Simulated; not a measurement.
A 96-atom cell of Nb on the Si site in 4H silicon carbide, charge +1, off equilibrium (a step of a relaxation). Computed with PBE, PAW (plane waves to 420 eV). 2×2×2 shifted k-points, no spin polarisation. The relaxation began from host sites, with small random moves. Other starts of this defect can end lower.

```
96
Lattice="9.282 0.000 0.000 0.000 10.718 0.000 0.000 0.000 10.129" Properties=species:S:1:pos:R:3 pbc="T T T"
Si    -0.041    -0.019     5.024
Si     0.012     0.015    10.185
Nb     0.045     1.809     2.499
Si    -0.004     3.568     7.589
Si     1.544     0.900     7.601
Si     1.600     2.659     5.081
Si     1.555     2.713    10.177
Si     1.501     4.427     2.531
C     -0.009     0.042     1.855
C      0.002     0.007     6.956
C     -0.059     1.776     4.435
C     -0.035     3.621     9.509
C      1.569     0.893     9.445
C      1.601     2.706     1.896
C      1.553     2.686     6.962
C      1.575     4.445     4.485
Si     0.001     5.368     5.064
Si    -0.001     5.356    10.119
Si    -0.008     7.148     2.534
Si     0.005     8.927     7.590
Si     1.556     6.251     7.595
Si     1.541     8.032     5.062
Si     1.543     8.031    10.128
Si     1.518     9.840     2.481
C     -0.040     5.330     1.864
C     -0.006     5.362     6.956
C     -0.005     7.149     4.443
C     -0.001     8.923     9.499
C      1.555     6.249     9.499
C      1.549     8.035     1.905
C      1.554     8.036     6.966
C      1.572     9.846     4.386
Si     3.095    -0.003     5.055
Si     3.091    -0.007    10.133
Si     3.130     1.740     2.518
Si     3.102     3.570     7.594
Si     4.645     0.885     7.597
Si     4.639     2.676     5.071
Si     4.632     2.682    10.128
Si     4.641     4.471     2.524
C      3.152    -0.015     1.897
C      3.092    -0.005     6.969
C      3.136     1.744     4.440
C      3.098     3.565     9.503
C      4.641     0.899     9.494
C      4.638     2.676     1.890
C      4.638     2.687     6.958
C      4.635     4.461     4.431
Si     3.102     5.364     5.064
Si     3.088     5.360    10.134
Si     3.089     7.148     2.525
Si     3.101     8.928     7.591
Si     4.643     6.261     7.598
Si     4.639     8.032     5.069
Si     4.639     8.042    10.136
Si     4.647     9.824     2.525
C      3.092     5.350     1.897
C      3.089     5.357     6.955
C      3.088     7.142     4.441
C      3.100     8.925     9.501
C      4.645     6.260     9.504
C      4.635     8.035     1.902
C      4.642     8.047     6.959
C      4.639     9.825     4.427
Si     6.185    -0.005     5.056
Si     6.195    -0.001    10.122
Si     6.153     1.816     2.570
Si     6.192     3.580     7.598
Si     7.734     0.892     7.587
Si     7.685     2.703     5.040
Si     7.752     2.697    10.073
Si     7.769     4.461     2.482
C      6.169    -0.045     1.863
C      6.189     0.007     6.968
C      6.151     1.833     4.437
C      6.184     3.575     9.508
C      7.750     0.874     9.446
C      7.732     2.705     1.951
C      7.728     2.681     6.956
C      7.713     4.511     4.470
Si     6.191     5.367     5.064
Si     6.187     5.356    10.119
Si     6.193     7.144     2.539
Si     6.187     8.938     7.602
Si     7.742     6.251     7.601
Si     7.735     8.033     5.070
Si     7.729     8.041    10.134
Si     7.720     9.876     2.503
C      6.192     5.356     1.905
C      6.191     5.367     6.958
C      6.194     7.152     4.436
C      6.182     8.925     9.502
C      7.733     6.257     9.493
C      7.727     8.039     1.894
C      7.735     8.030     6.960
C      7.680     9.847     4.446
```

### Question
Which atoms (counted from 1) feel the largest forces, and how much energy is released by the end of this relaxation?

### Answer

```tsv
atom	Fx	Fy	Fz	size (eV/Å)
C9	-0.07	-4.46	-0.15	4.47
C78	-2.92	0.67	-2.19	3.71
C14	3.25	1.02	-1.01	3.55
Si2	0.01	-0.40	-3.47	3.49
C11	0.84	0.33	2.44	2.60
Si72	-1.61	1.05	1.70	2.57
```
Relaxation lowers the energy by 2.34 eV.
